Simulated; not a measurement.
Take Si in the diamond structure (space group Fd-3m, No. 227; a = 5.434 Å) as the base. Axes: x, y, z lie along the cube axes.

The values are results of PBEsol, no spin-orbit coupling, not measurements.

Perturbation: uniaxial strain ε_zz = −3.00 %, all other strain components held at zero; the atoms relax in the strained cell.

Predict the stress tensor and what it implies for the stiffness.

Stress of the strained cell less that of the base (GPa, compression positive):
```
   2.12    0.00    0.00
   0.00    2.12    0.00
   0.00    0.00    4.78
```

Then −Δσ_ii/ε with ε = -0.0300 gives secant stiffness values (nonlinear terms included at this strain): C33 ≈ 159 GPa, C13 ≈ 71 GPa and C23 ≈ 71 GPa.

As a check, the harmonic strain energy −½ V₀ Δσ:ε is 9.0 meV/atom; the computed energy rise is 8.9 meV/atom.

Stability against distortions was not tested.
